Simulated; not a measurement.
**Carrier properties of LiF (Fm-3m)**

Consider the following.

```
LiF
1.0
    0.00000     2.00394     2.00394
    2.00394     0.00000     2.00394
    2.00394     2.00394     0.00000
Li F
1 1
Cartesian
  0.00000   0.00000   0.00000
  2.00394   2.00394   2.00394
```

The numbers are results of PBE, rigid bands (plane waves, PAW, scalar-relativistic), not measurements. How the cell was made: cell and atoms relaxed with PBEsol.

```yaml
band_gap: 9.22 eV
electron conductivity mass (300 K, dilute): 0.91 mₑ
hole conductivity mass (300 K, dilute): 3.6 mₑ
effective density of states N_c (300 K): 2.2e19 cm⁻³
effective density of states N_v (300 K): 2.4e21 cm⁻³
density_of_states_mass_electrons: 0.90 mₑ
density_of_states_mass_holes: 21 mₑ
Seebeck coefficient, n-type 1e19 cm⁻³, 300 K: -284 μV/K
best n-type power factor at 300 K for τ = 10 fs (best axis; densities from 1e16 to 1e21 cm⁻³ tried, whether or not they can be reached): 3.9 μW/(cm·K²) at 1e20 cm⁻³
Seebeck coefficient, p-type 1e19 cm⁻³, 300 K: 654 μV/K
```

Rigid bands; masses and Seebeck coefficients take one relaxation time τ for all states and one kind of carrier; polarons and phonon drag are left out. Spin-orbit coupling is left out. Geometry: cell and atoms relaxed with PBEsol.
